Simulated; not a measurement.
Consider a 32-atom cell of (Pb,Sn)Se started in the rock salt structure, site fractions Pb 0.750, Sn 0.250, short-range order -0.06 among the nearest mixed sites (0 is random, a negative value favours unlike neighbours), space group Fmm2 at the end, an ordered arrangement that its symmetry holds. Its start:

```xyz
32
Lattice="-6.1727 6.1727 6.1727 6.1727 -6.1727 6.1727 6.1726 6.1726 -6.1727" Properties=species:S:1:pos:R:3 pbc="T T T"
Pb     6.1778     3.0915    -3.0863
Pb     6.1678    -0.0140     0.0000
Sn     6.1686    -3.0904     3.0796
Pb     3.0908     6.1772    -3.0772
Pb     0.0047     0.0044     0.0000
Pb     3.0819     3.0909     0.0000
Pb     3.0819    -0.0044     3.0863
Pb     6.1778     3.0915     3.0863
Pb     3.0908    -3.0816     6.1727
Pb     0.0045     6.1682     0.0000
Sn    -0.0041     3.0823     3.0931
Pb     3.0908     6.1772     3.0772
Sn    -0.0036     0.0104     6.1727
Pb     3.0723     3.0815     6.1727
Pb    -3.0908     6.1682     3.0863
Sn    -3.0760     3.0827     6.1727
Se     3.0661    -0.0004     6.1727
Se    -3.0642     3.0863     3.1068
Se     3.1072     6.1936     0.0000
Se    -0.0210     3.0653     6.1727
Se     3.0643     3.0863     3.0860
Se     0.0000     0.0222     9.2386
Se     0.0202     9.2590     0.0000
Se     3.0860    -0.0202     0.0000
Se    -0.0001     6.1506     3.0860
Se     3.1085    -3.0864     3.0659
Se     9.2594     0.0003     0.0000
Se    -0.0001     3.0862     0.0000
Se     3.0643     3.0863    -3.0860
Se     0.0000     0.0222     3.1068
Se     6.1727     3.1065     0.0000
Se     6.1726    -0.0220     3.0866
```

The mixing enthalpy is taken against the end members in the rock salt type (which need not be the stable form of SnSe), relaxed in the same cell and mesh, with SnSe held in the symmetric form, which may not be a minimum.

All values below come from PBE (plane waves to 420 eV, PAW). Spin–orbit coupling is left out; with elements this heavy it can move edges by tenths of an eV. Its k-point mesh 3×3×3, Fermi–Dirac width 0.01 eV.

```csv
end member,weight,volume per atom (Å³)
PbSe,0.750,30.14
SnSe,0.250,27.82
```

Problem. Predict the alloy's volume, bond lengths, mixing enthalpy and gap.

Solution. 
```
Quantity                                                                                                Value
----------------------------------------------------------  -------------------------------------------------
volume per atom                                                                                      29.53 Å³
Pb–Se bonds                                                      3.102 Å on average, from 3.085 to 3.139 (72)
Se–Sn bonds                                                      3.060 Å on average, from 3.043 to 3.099 (24)
mixing enthalpy per site of the mixed sublattice                                                        6 meV
departure of the mean lattice parameter from Vegard's line  under 0.15 %, inside the noise of the relaxations
PBE gap over the mesh and listed points off it                                            closed or nearly so
```
